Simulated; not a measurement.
Ag, response to strain

The parent structure is Ag in the fcc (Cu type) structure (space group Fm-3m, No. 225; a = 4.105 Å). Axes: x, y, z lie along the cube axes.

Strains are applied to the cell and any free atomic positions relax; under biaxial strain the out-of-plane vector relaxes too.

Computed with r2SCAN (PAW; 500 eV plane waves; no spin-orbit coupling).

Notes on the quantities. energy relative to the base: free energy F; pressure: mean of the normal stresses, compression positive.

| change | energy relative to the base | pressure | shortest interatomic distance |
|---|---|---|---|
| base | 0 meV/atom | 0.0 GPa | 2.903 Å |
| biaxial strain −4.84 %, plane normal [001], relaxed out of plane | +25 meV/atom | ___ | ___ |
| biaxial strain −2.40 %, plane normal [001], relaxed out of plane | +4.4 meV/atom | ___ | 2.833 Å |
| biaxial strain −1.80 %, plane normal [001], relaxed out of plane | +2.1 meV/atom | 0.9 GPa | 2.851 Å |
| biaxial strain −3.62 %, plane normal [111], relaxed out of plane | +25 meV/atom | 5.2 GPa | 2.798 Å |
| isotropic strain +2.32 % | +24 meV/atom | -5.8 GPa | 2.970 Å |
| isotropic strain +2.64 % | +31 meV/atom | ___ | 2.979 Å |
| uniaxial strain ε_xx = −0.81 % | +0.4 meV/atom | 0.9 GPa | 2.891 Å |
| uniaxial strain ε_zz = −5.89 % | +24 meV/atom | 7.4 GPa | 2.819 Å |
| tensor shear ε_yz = +2.87 % | +6.0 meV/atom | 0.4 GPa | 2.819 Å |

Problem. What belongs in the blanks?

Solution. 
- biaxial strain −4.84 %, plane normal [001], relaxed out of plane, pressure: 4.1 GPa
- biaxial strain −4.84 %, plane normal [001], relaxed out of plane, shortest interatomic distance: 2.762 Å
- biaxial strain −2.40 %, plane normal [001], relaxed out of plane, pressure: 1.4 GPa
- isotropic strain +2.64 %, pressure: -6.4 GPa

Without a gap, meshes like the base's 19×19×19 leave anisotropic stresses uncertain by several tenths of a GPa, and small strain energies with them. No phonon test of stability was made.
